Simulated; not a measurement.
Cell of (AlN)7/(TiN)7 rock salt (110) superlattice on TiN (AlN held in this type, which need not be the stable form), relaxed at this level with a, b, angles of the cell held:

```
CELL_PARAMETERS angstrom
      3.00284     0.00000     0.00000
      0.00000     4.24761     0.00000
      0.00000     0.00000    20.52198
ATOMIC_POSITIONS crystal
  Al 0.00000 0.00000 0.99810
  N  0.00000 0.50000 0.99944
  Al 0.50000 0.50000 0.06682
  N  0.50000 0.00000 0.06715
  Al 0.00000 0.00000 0.13688
  N  0.00000 0.50000 0.13687
  Al 0.50000 0.50000 0.20628
  N  0.50000 0.00000 0.20628
  Al 0.00000 0.00000 0.27569
  N  0.00000 0.50000 0.27569
  Al 0.50000 0.50000 0.34575
  N  0.50000 0.00000 0.34541
  Al 0.00000 0.00000 0.41447
  N  0.00000 0.50000 0.41313
  Ti 0.50000 0.50000 0.49079
  N  0.50000 0.00000 0.48312
  Ti 0.00000 0.00000 0.56159
  N  0.00000 0.50000 0.56009
  Ti 0.50000 0.50000 0.63078
  N  0.50000 0.00000 0.63372
  Ti 0.00000 0.00000 0.70628
  N  0.00000 0.50000 0.70628
  Ti 0.50000 0.50000 0.78178
  N  0.50000 0.00000 0.77884
  Ti 0.00000 0.00000 0.85098
  N  0.00000 0.50000 0.85247
  Ti 0.50000 0.50000 0.92178
  N  0.50000 0.00000 0.92944
```

Level of theory: PBE (plane waves to 420 eV, PAW). Spin–orbit coupling is left out; the runs are not spin-polarised. Its k-point mesh 12×9×2, Fermi–Dirac width 0.05 eV.

Q: Give the plane-averaged electrostatic potential energy of an electron along the normal (the smooth PAW potential), about its mean over the cell.

A: 
```json
[
 {"z (Å)": "0.000", "V (eV)": "-0.50"},
 {"z (Å)": "0.143", "V (eV)": "-0.16"},
 {"z (Å)": "0.285", "V (eV)": "0.73"},
 {"z (Å)": "0.570", "V (eV)": "2.76"},
 {"z (Å)": "0.713", "V (eV)": "3.06"},
 {"z (Å)": "0.855", "V (eV)": "2.47"},
 {"z (Å)": "0.998", "V (eV)": "1.42"},
 {"z (Å)": "1.140", "V (eV)": "0.34"},
 {"z (Å)": "1.425", "V (eV)": "-0.49"},
 {"z (Å)": "1.568", "V (eV)": "0.06"},
 {"z (Å)": "1.710", "V (eV)": "1.11"},
 {"z (Å)": "1.853", "V (eV)": "2.27"},
 {"z (Å)": "1.995", "V (eV)": "3.18"},
 {"z (Å)": "2.280", "V (eV)": "2.68"},
 {"z (Å)": "2.423", "V (eV)": "1.56"},
 {"z (Å)": "2.565", "V (eV)": "0.42"},
 {"z (Å)": "2.708", "V (eV)": "-0.35"},
 {"z (Å)": "2.850", "V (eV)": "-0.50"},
 {"z (Å)": "3.135", "V (eV)": "1.03"},
 {"z (Å)": "3.278", "V (eV)": "2.17"},
 {"z (Å)": "3.420", "V (eV)": "3.07"},
 {"z (Å)": "3.563", "V (eV)": "3.26"},
 {"z (Å)": "3.705", "V (eV)": "2.60"},
 {"z (Å)": "3.990", "V (eV)": "0.39"},
 {"z (Å)": "4.133", "V (eV)": "-0.37"},
 {"z (Å)": "4.275", "V (eV)": "-0.51"},
 {"z (Å)": "4.418", "V (eV)": "0.01"},
 {"z (Å)": "4.560", "V (eV)": "1.03"},
 {"z (Å)": "4.845", "V (eV)": "3.07"},
 {"z (Å)": "4.988", "V (eV)": "3.26"},
 {"z (Å)": "5.130", "V (eV)": "2.59"},
 {"z (Å)": "5.273", "V (eV)": "1.51"},
 {"z (Å)": "5.416", "V (eV)": "0.39"},
 {"z (Å)": "5.701", "V (eV)": "-0.49"},
 {"z (Å)": "5.843", "V (eV)": "0.04"},
 {"z (Å)": "5.986", "V (eV)": "1.08"},
 {"z (Å)": "6.128", "V (eV)": "2.25"},
 {"z (Å)": "6.271", "V (eV)": "3.17"},
 {"z (Å)": "6.556", "V (eV)": "2.70"},
 {"z (Å)": "6.698", "V (eV)": "1.59"},
 {"z (Å)": "6.841", "V (eV)": "0.45"},
 {"z (Å)": "6.983", "V (eV)": "-0.34"},
 {"z (Å)": "7.126", "V (eV)": "-0.51"},
 {"z (Å)": "7.411", "V (eV)": "0.96"},
 {"z (Å)": "7.553", "V (eV)": "2.07"},
 {"z (Å)": "7.696", "V (eV)": "2.91"},
 {"z (Å)": "7.838", "V (eV)": "2.99"},
 {"z (Å)": "7.981", "V (eV)": "2.25"},
 {"z (Å)": "8.266", "V (eV)": "0.15"},
 {"z (Å)": "8.408", "V (eV)": "-0.44"},
 {"z (Å)": "8.551", "V (eV)": "-0.38"},
 {"z (Å)": "8.693", "V (eV)": "0.33"},
 {"z (Å)": "8.836", "V (eV)": "1.50"},
 {"z (Å)": "9.121", "V (eV)": "3.69"},
 {"z (Å)": "9.263", "V (eV)": "3.49"},
 {"z (Å)": "9.406", "V (eV)": "2.01"},
 {"z (Å)": "9.548", "V (eV)": "-0.13"},
 {"z (Å)": "9.691", "V (eV)": "-2.26"},
 {"z (Å)": "9.976", "V (eV)": "-4.22"},
 {"z (Å)": "10.118", "V (eV)": "-3.68"},
 {"z (Å)": "10.261", "V (eV)": "-2.33"},
 {"z (Å)": "10.404", "V (eV)": "-0.58"},
 {"z (Å)": "10.689", "V (eV)": "1.76"},
 {"z (Å)": "10.831", "V (eV)": "1.51"},
 {"z (Å)": "10.974", "V (eV)": "0.32"},
 {"z (Å)": "11.116", "V (eV)": "-1.51"},
 {"z (Å)": "11.259", "V (eV)": "-3.31"},
 {"z (Å)": "11.544", "V (eV)": "-4.70"},
 {"z (Å)": "11.686", "V (eV)": "-3.94"},
 {"z (Å)": "11.829", "V (eV)": "-2.41"},
 {"z (Å)": "11.971", "V (eV)": "-0.60"},
 {"z (Å)": "12.114", "V (eV)": "0.80"},
 {"z (Å)": "12.399", "V (eV)": "0.67"},
 {"z (Å)": "12.541", "V (eV)": "-0.81"},
 {"z (Å)": "12.684", "V (eV)": "-2.59"},
 {"z (Å)": "12.826", "V (eV)": "-3.98"},
 {"z (Å)": "12.969", "V (eV)": "-4.56"},
 {"z (Å)": "13.254", "V (eV)": "-2.75"},
 {"z (Å)": "13.396", "V (eV)": "-0.74"},
 {"z (Å)": "13.539", "V (eV)": "1.27"},
 {"z (Å)": "13.681", "V (eV)": "2.50"},
 {"z (Å)": "13.824", "V (eV)": "2.38"},
 {"z (Å)": "14.109", "V (eV)": "-1.07"},
 {"z (Å)": "14.251", "V (eV)": "-2.95"},
 {"z (Å)": "14.394", "V (eV)": "-4.14"},
 {"z (Å)": "14.536", "V (eV)": "-4.36"},
 {"z (Å)": "14.679", "V (eV)": "-3.54"},
 {"z (Å)": "14.964", "V (eV)": "0.16"},
 {"z (Å)": "15.106", "V (eV)": "1.93"},
 {"z (Å)": "15.249", "V (eV)": "2.63"},
 {"z (Å)": "15.391", "V (eV)": "1.90"},
 {"z (Å)": "15.534", "V (eV)": "0.13"},
 {"z (Å)": "15.819", "V (eV)": "-3.66"},
 {"z (Å)": "15.962", "V (eV)": "-4.50"},
 {"z (Å)": "16.104", "V (eV)": "-4.33"},
 {"z (Å)": "16.247", "V (eV)": "-3.24"},
 {"z (Å)": "16.389", "V (eV)": "-1.54"},
 {"z (Å)": "16.674", "V (eV)": "1.17"},
 {"z (Å)": "16.817", "V (eV)": "1.13"},
 {"z (Å)": "16.959", "V (eV)": "0.06"},
 {"z (Å)": "17.102", "V (eV)": "-1.66"},
 {"z (Å)": "17.244", "V (eV)": "-3.39"},
 {"z (Å)": "17.529", "V (eV)": "-4.69"},
 {"z (Å)": "17.672", "V (eV)": "-3.89"},
 {"z (Å)": "17.814", "V (eV)": "-2.29"},
 {"z (Å)": "17.957", "V (eV)": "-0.38"},
 {"z (Å)": "18.099", "V (eV)": "1.12"},
 {"z (Å)": "18.384", "V (eV)": "1.42"},
 {"z (Å)": "18.527", "V (eV)": "0.12"},
 {"z (Å)": "18.669", "V (eV)": "-1.63"},
 {"z (Å)": "18.812", "V (eV)": "-3.21"},
 {"z (Å)": "18.954", "V (eV)": "-4.12"},
 {"z (Å)": "19.239", "V (eV)": "-2.97"},
 {"z (Å)": "19.382", "V (eV)": "-1.04"},
 {"z (Å)": "19.524", "V (eV)": "1.18"},
 {"z (Å)": "19.667", "V (eV)": "3.00"},
 {"z (Å)": "19.809", "V (eV)": "3.78"},
 {"z (Å)": "20.094", "V (eV)": "2.03"},
 {"z (Å)": "20.237", "V (eV)": "0.78"},
 {"z (Å)": "20.379", "V (eV)": "-0.16"}
]
```
